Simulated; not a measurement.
Start from BeS in the zinc blende structure (space group F-43m, No. 216; a = 4.876 Å). Axes: x, y, z lie along the cube axes.

Structures relaxed with PBE (PAW; 420 eV plane waves; spin-orbit coupling left out).

Base:

Simulated powder pattern, Cu Kα1, λ = 1.54056 Å (kinematic, ideal powder, no thermal factors, no anomalous dispersion; the 10 strongest lines at most, above 2 %, up to 2θ = 90°):

```tsv
2θ (°)	I/Imax (%)	hkl
31.76	100	(111)
36.84	30	(200)
53.08	40	(220)
63.19	34	(311)
66.36	6.1	(222)
78.38	6.3	(400)
87.04	15	(331)
89.90	8.7	(420)
```

After one change:

Simulated powder pattern, Cu Kα1, λ = 1.54056 Å (kinematic, ideal powder, no thermal factors, no anomalous dispersion; the 10 strongest lines at most, above 2 %, up to 2θ = 90°):

```
2θ (°)  I/Imax (%)
------  ----------
31.78          100
36.79           20
36.99           10
53.01           13
53.16           26
63.15           23
63.41           11
66.40          6.1
86.94          4.9
87.18          9.8
```

Task: Which of these changes matches the shifts?
A) biaxial strain +1.03 %, plane normal [001], relaxed out of plane
B) tensor shear ε_xz = +0.36 %
C) uniaxial stress, 0.5 GPa compression along z
D) biaxial strain +4.83 %, plane normal [111], relaxed out of plane

Result: C, uniaxial stress, 0.5 GPa compression along z. Its volume per atom is 14.47 Å³ against 14.49 Å³, and its space group is I-4m2 (No. 119).

Stability under load was not tested beyond the relaxation.
